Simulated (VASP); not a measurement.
# TlBr: band gap against strain

TlBr (CsCl type, Pm-3m, 33.110 Å³/atom and stress up to 0.08 GPa in the relaxed cell, cube axes along x, y and z) under a strain ε along a cube axis (axis z), the other axes held. PBE in VASP (plane waves, PAW), 480 eV, 8×8×8 Γ-centred mesh, Gaussian smearing 0.05 eV; ions are relaxed, or left where forces stay under 0.02 eV/Å, within the symmetry of each cell. Gaps are the smallest on the run's k-mesh, which can miss an edge that lies off it, without spin-orbit coupling; in all rows the valence edge lies at about 0.8 Å⁻¹ from Γ and the conduction edge at about 0.8 Å⁻¹ from Γ.

Here s stands for strain and Eg for gap.

| strain (%) | gap (eV) |
|---|---|
| -3.00 | ? |
| -1.50 | 1.88 |
| -1.00 | 1.92 |
| -0.50 | 1.95 |
| 0.00 | 1.99 |

Taking a straight line for Eg over the 4 complete rows: Means: s -0.75000, Eg 1.935. About the means, the sum of products is 0.090000 and the sum of squares of s is 1.2500; the slope is their ratio. Least squares gives Eg = 1.989 + 0.0720·s. Residuals (row less fit): -0.001, 0.003, -0.003, 0.001; standard error 0.003 (degrees of freedom: 2). Over these rows the gap moves by 7.2 ± 0.3 eV per unit strain.

Question: What does the fit predict for Eg at s = -3.00, and how far is the calculated value from it?

Answer: Eg = 1.989 + 0.0720 × (-3.0) = 1.773 eV. The calculation gives 1.77 eV, which the fit meets to the printed digits. The row lies outside the fitted rows, so this is an extrapolation. The scatter of the fitted rows lies at the last printed digit.

With Pb, Bi, Tl or Hg spin-orbit coupling changes such a gap by tenths of an eV to over 1 eV. The two-atom cell is held to its symmetry, so it can't turn polar. Spin-orbit coupling is left out, which can shift this property for TlBr. Rows are the converged runs of the series near zero and its far end, less any whose ions stayed unrelaxed beside relaxed ones; series whose fitted rows scatter by over a few per cent of the range, as at a crossing or softening among them, aren't shown in this form. Most that stay on the fit to the last digits aren't either.
